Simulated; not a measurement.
## Energy of TiC (space group No. 63) less that of rock-salt TiC, by level of theory

The No. 63 cell is hypothetical: TiC set up in the CrB structure type, then relaxed. Under PBE it relaxed to a more open geometry, 0.38 Å3/atom larger than rock salt, against 0.04 Å3/atom under PBEsol and PBE-D3(BJ), so the levels don't compare quite the same structure. No measured value is used here.

```json
[
 {"level (code)": "PBE", "value (meV/atom)": "___"},
 {"level (code)": "PBEsol", "value (meV/atom)": "440"},
 {"level (code)": "PBE-D3(BJ)", "value (meV/atom)": "441"}
]
```

Q: Some entries are withheld; supply them.

A: 
- PBE, value (meV/atom): 433

Each level is taken at its own relaxed cell. The program's density-functional and Hartree–Fock values are scalar-relativistic unless marked +SOC, with PAW data made under PBE.
